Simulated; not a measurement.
Start of a relaxation of Co-slab on WS2 (a run towards one local minimum of the spacing) (WS2 trigonal-prismatic (1H); with S of the lower layer towards Co of the upper; layers strained to one cell; started ferromagnetic):

```xyz
40
Lattice="6.3187 0.0000 0.0000 -3.1594 5.4722 0.0000 0.0000 0.0000 30.0250" Properties=species:S:1:pos:R:3 pbc="T T T"
S      1.5797     0.9120     9.0000
S      0.0000     3.6481     9.0000
S      4.7390     0.9120     9.0000
S      3.1594     3.6481     9.0000
W      0.0000     1.8241    10.5700
W     -1.5797     4.5601    10.5700
W      3.1594     1.8241    10.5700
W      1.5797     4.5601    10.5700
S      1.5797     0.9120    12.1400
S      0.0000     3.6481    12.1400
S      4.7390     0.9120    12.1400
S      3.1594     3.6481    12.1400
Co     0.9027     2.6058    15.0400
Co     0.4513     4.9510    15.0400
Co     3.1594     1.8241    15.0400
Co     2.7080     4.1693    15.0400
Co     5.4160     1.0423    15.0400
Co    -1.3540     3.3875    15.0400
Co     1.3540     0.2606    15.0400
Co     1.8054     1.5635    17.0350
Co     1.3540     3.9087    17.0350
Co     4.0620     0.7817    17.0350
Co     3.6107     3.1269    17.0350
Co     6.3187     0.0000    17.0350
Co    -0.4513     2.3452    17.0350
Co    -0.9027     4.6904    17.0350
Co     0.9027     2.6058    19.0300
Co     0.4513     4.9510    19.0300
Co     3.1594     1.8241    19.0300
Co     2.7080     4.1693    19.0300
Co     5.4160     1.0423    19.0300
Co    -1.3540     3.3875    19.0300
Co     1.3540     0.2606    19.0300
Co     1.8054     1.5635    21.0250
Co     1.3540     3.9087    21.0250
Co     4.0620     0.7817    21.0250
Co     3.6107     3.1269    21.0250
Co     6.3187     0.0000    21.0250
Co    -0.4513     2.3452    21.0250
Co    -0.9027     4.6904    21.0250
```
Starting moments (μB, in the order of the record's atoms S S S S W W W W S S S S Co Co Co Co Co Co Co Co Co Co Co Co Co Co Co Co Co Co Co Co Co Co Co Co Co Co Co Co): 0.0 0.0 0.0 0.0 0.0 0.0 0.0 0.0 0.0 0.0 0.0 0.0 1.7 1.7 1.7 1.7 1.7 1.7 1.7 1.7 1.7 1.7 1.7 1.7 1.7 1.7 1.7 1.7 1.7 1.7 1.7 1.7 1.7 1.7 1.7 1.7 1.7 1.7 1.7 1.7.

Computed with PBE+D3(BJ) (plane waves to 420 eV, PAW). Scalar-relativistic, without spin–orbit coupling. Its k-point mesh 6×6×1, Fermi–Dirac width 0.05 eV. A dipole correction is on.

Held fixed: the whole cell; x and y of atoms 27, 28, 29, 30, 31, 32, 33, 34, 35, 36, 37, 38, 39, 40 are held; free forces relaxed under 0.02 eV/Å.

**Question.** What does it relax into, and how much energy is released?

**Answer.** The energy falls by 1.267 eV, and the end has space group P3, which the start had and the run cannot lower; the largest move of an atom within the cell is 0.495 Å (S10).

```xyz
40
Lattice="6.3187 0.0000 0.0000 -3.1594 5.4722 0.0000 0.0000 0.0000 30.0250" Properties=species:S:1:pos:R:3 pbc="T T T"
S      1.5916     0.9068     9.4366
S      0.0000     3.6481     9.4174
S      4.7376     0.9250     9.4366
S      3.1489     3.6404     9.4366
W      0.0109     1.8308    10.9957
W     -1.5793     4.5473    10.9957
W      3.1594     1.8241    11.0328
W      1.5684     4.5662    10.9957
S      1.5660     0.8741    12.5991
S      0.0000     3.6481    12.6353
S      4.7787     0.9191    12.5991
S      3.1334     3.6789    12.5991
Co     0.8933     2.6218    14.8301
Co     0.4422     4.9349    14.8301
Co     3.1594     1.8241    14.8928
Co     2.7541     4.1364    14.7628
Co     5.3645     1.0188    14.7628
Co    -1.3355     3.3877    14.8301
Co     1.3594     0.3169    14.7628
Co     1.7962     1.5632    16.8142
Co     1.3643     3.9105    16.7910
Co     4.0668     0.7740    16.8142
Co     3.6150     3.1350    16.8142
Co     6.3187     0.0000    16.7653
Co    -0.4549     2.3353    16.7910
Co    -0.9094     4.6985    16.7910
Co     0.9027     2.6058    18.8771
Co     0.4513     4.9510    18.8771
Co     3.1594     1.8241    18.8840
Co     2.7080     4.1693    18.8843
Co     5.4160     1.0423    18.8843
Co    -1.3540     3.3875    18.8771
Co     1.3540     0.2606    18.8843
Co     1.8053     1.5635    20.8794
Co     1.3540     3.9087    20.8777
Co     4.0620     0.7817    20.8794
Co     3.6107     3.1270    20.8794
Co     6.3187     0.0000    20.8783
Co    -0.4513     2.3452    20.8777
Co    -0.9027     4.6904    20.8777
```
Starting moments (μB, in the order of the record's atoms S S S S W W W W S S S S Co Co Co Co Co Co Co Co Co Co Co Co Co Co Co Co Co Co Co Co Co Co Co Co Co Co Co Co): 0.0 0.0 0.0 0.0 0.0 0.0 0.0 0.0 0.0 0.0 0.0 0.0 1.7 1.7 1.7 1.7 1.7 1.7 1.7 1.7 1.7 1.7 1.7 1.7 1.7 1.7 1.7 1.7 1.7 1.7 1.7 1.7 1.7 1.7 1.7 1.7 1.7 1.7 1.7 1.7.
